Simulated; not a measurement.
Take LuI3 in the ReO3 type structure (space group Pm-3m, No. 221; a = 5.844 Å; a hypothetical phase, not in the database extracts checked) as the base. Axes: x, y, z lie along the cube axes.

Calculations: PBEsol, spin-orbit coupling left out.

Small strains at fixed cell, atoms relaxed; stresses less that of the base, compression positive, in the order xx, yy, zz, yz, xz, xy:

```csv
strain tensor components (%),stress (GPa)
"0.55, 0.00, 0.00, 0.00, 0.00, 0.00","-0.35, -0.03, -0.03, 0.00, 0.00, 0.00"
"0.00, 0.00, -1.48, 0.00, 0.00, 0.00","0.10, 0.10, 1.06, 0.00, 0.00, 0.00"
"0.00, 0.00, 0.00, 0.00, 0.00, 0.47","0.00, 0.00, 0.00, 0.00, 0.00, -0.07"
```

With σ_ii = C11 ε_ii + C12 (tr ε − ε_ii) and σ_ij = 2 C44 ε_ij (tension positive), least squares gives C11 ≈ 71 GPa, C12 ≈ 6.6 GPa and C44 ≈ 7.9 GPa (C11 is an average over finite strains: the crystal is stiffer along the axis in the compressed row than in the stretched one, so its value at zero strain is less certain than the digits suggest). Then B = (C11 + 2 C12)/3 ≈ 28 GPa, C′ = (C11 − C12)/2 ≈ 32 GPa and the Zener ratio C44/C′ ≈ 0.2. The Born criteria for a cubic crystal are met. Phonon stability is a separate test, not made here.

No phonon test of stability was made.
